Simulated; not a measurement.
The slab is Si(111) 1x1 surface, 6 top atoms, 3 bilayers, bottom bilayer H-capped and fixed, every top atom capped by H; cell 11.5 x 6.6 Å; two neighbouring H replaced by SH; about 7 Å thick over the host's atoms, 18 atoms held. The numbers are results of PBE-D3(BJ) (plane waves to 420 eV, PAW), not measurements. Sampling: 1x2x1 k points. Some slab states were started with spin and the others were run without it. No Hubbard U. A thicker slab, a larger cell or a denser mesh can move such energies by a tenth of an eV or more. No zero-point or entropy terms are included. Each state was relaxed from one prepared geometry.

End state of this step: MoF6 exchanges a ligand with a surface S-H group and HF forms. Atoms near the product:

```
atom    x (Å)  y (Å)   z (Å)
------  -----  -----  ------
Si(15)  3.855  6.675   9.532
H(29)   3.891  6.661  11.028
S(46)   5.408  9.584  11.564
H(47)   4.790  6.139  13.584
Mo(a0)  6.944  3.462  13.217
F(a1)   6.018  2.442  14.438
F(a2)   7.772  4.554  11.925
F(a3)   8.331  4.040  14.332
F(a4)   4.138  6.768  13.303
F(a5)   5.969  4.971  13.858
F(a6)   8.053  2.014  12.816
```

Task: What energy does it take to move HF into the gas, one a cell, with the surface relaxed behind it, and what are its closest contacts before it leaves?

Result: 0.32 eV. Its closest contacts to the rest of the cell: H(47)...F(a5) 1.68 Å, F(a4)...H(29) 2.29 Å, F(a4)...F(a5) 2.62 Å.
